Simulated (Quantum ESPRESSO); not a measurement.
Quantum ESPRESSO 7.5, DFT, PBE, plane waves, PseudoDojo 0.5 standard norm-conserving PBE (local tails restored to the Coulomb form): Au(111) slab of 5 layers, 1x1 (Au5), unrelaxed, 5 atoms. Basis and mesh were picked for this test and aren't claimed converged.

- cell: 2.88, 2.88, 25.42 Å; 90, 90, 60°
- task: scf
- k mesh: 5×5×1
- ecutwfc: 76 Ry
- ecutrho: 304 Ry
- occupations: smearing
- smearing: mv
- degauss: 0.02 Ry
- conv_thr: 5e-09 Ry
- tprnfor: true
- tstress: false
- k-point pools (-nk): 2
- diagonalization: david (default)
- k-points computed: 5
- bands: 58
- electrons: 95
- G-vectors of the density: 110475
- FFT grid: 36×36×270
- symmetry operations: 12

Settings of this run: mixing_mode = plain, mixing_beta = 0.7, mixing_ndim = 2; 8 ranks.

```tsv
SCF iteration	band solver's avg # of iterations (first pass)	estimated scf accuracy (Ry)
1	6.4	0.30038463
2	5.0	1.17610073
3	5.8	3.55575353
4	4.2	0.04499735
5	5.4	0.06079606
6	2.4	0.00182848
7	6.6	0.02384469
8	5.2	0.00034027
9	2.0	0.00026830
10	2.0	0.00008485
11	2.0	0.00004709
12	2.0	0.00108276
13	2.0	0.00002039
14	2.0	0.00000539
15	2.0	0.00000478
16	2.0	0.00000799
17	2.0	0.00000338
18	2.0	0.00000824
19	2.0	0.00000036
20	2.0	0.00000822
21	2.0	0.00000035
22	2.0	0.00000020
23	2.0	0.00000017
24	2.0	0.00000014
25	2.0	0.00000010
26	2.0	0.00000029
27	2.0	4.5E-09
```

It converged after 27 SCF iterations.

Task: Which change of one setting makes this cycle converge in far fewer steps?

Result: One answer among several that fit: mixing_ndim = 8 (default) (11 SCF iterations) or mixing_ndim = 16 (11 SCF iterations) or mixing_ndim = 4 (13 SCF iterations), all else kept. The first change moves the result by: energy equal as printed, forces (largest component) 0.50 meV/Å. Counts are of single runs.
